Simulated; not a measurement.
## TaCo3: response to strain

Take TaCo3 (space group R-3m, No. 166; non-magnetic) as the base.

```
CELL_PARAMETERS angstrom
      2.54643     1.47018     6.17041
     -2.54643     1.47018     6.17041
      0.00000    -2.94037     6.17041
ATOMIC_POSITIONS crystal
  Ta 0.00000 0.00000 0.00000
  Ta 0.21869 0.21869 0.21869
  Ta 0.78131 0.78131 0.78131
  Co 0.50000 0.50000 0.00000
  Co 0.00000 0.50000 0.50000
  Co 0.50000 0.00000 0.50000
  Co 0.71387 0.24183 0.71387
  Co 0.28613 0.75817 0.28613
  Co 0.71387 0.71387 0.24183
  Co 0.28613 0.28613 0.75817
  Co 0.24183 0.71387 0.71387
  Co 0.75817 0.28613 0.28613
```

Cartesian axes are those of the cell as printed.

Strains are applied to the cell and any free atomic positions relax; under biaxial strain the out-of-plane vector relaxes too.

All numbers come from PBEsol/PAW, without spin-orbit coupling.

Notes on the quantities. energy relative to the base: free energy F; pressure: mean of the normal stresses, compression positive.

```tsv
variant	energy relative to the base	pressure	volume per atom
base	0 meV/atom	0.0 GPa	11.55 Å³
biaxial strain +1.08 %, plane normal [001], relaxed out of plane	+4.6 meV/atom	-3.8 GPa	11.72 Å³
isotropic strain +1.68 %	+24 meV/atom	-12.3 GPa	12.14 Å³
uniaxial strain ε_zz = −1.42 %	+3.9 meV/atom	4.2 GPa	11.39 Å³
```

Without a gap, meshes like the base's 9×9×9 leave anisotropic stresses uncertain by several tenths of a GPa, and small strain energies with them. No phonon test of stability was made. Seeded moments were not kept for the base. All final runs are without spin polarisation.
